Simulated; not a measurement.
The reference is LaP in the CsCl type structure (space group Pm-3m, No. 221; a = 3.641 Å; a hypothetical phase, not in the database extracts checked; relaxed with 0.1 eV smearing). Axes: x, y, z lie along the cube axes.

The values are results of PBE, no spin-orbit coupling, not measurements.

Now apply this change: every lattice vector is stretched by 1.42 %, atoms relaxed at fixed cell.

Problem. Predict the stress tensor and what it implies for the stiffness.

Solution. Stress of the strained cell less that of the base (GPa, compression positive):
```
   -2.9     0.0     0.0
    0.0    -2.9     0.0
    0.0     0.0    -2.9
```

Then B = −ΔP/(ΔV/V₀) with ΔV/V₀ = 0.0432 gives secant stiffness values (nonlinear terms included at this strain): B ≈ 67 GPa.

As a check, the harmonic strain energy −½ V₀ Δσ:ε is 9.2 meV/atom; the computed energy rise is 9.7 meV/atom.

No phonon test of stability was made. The final runs are not spin-polarised.
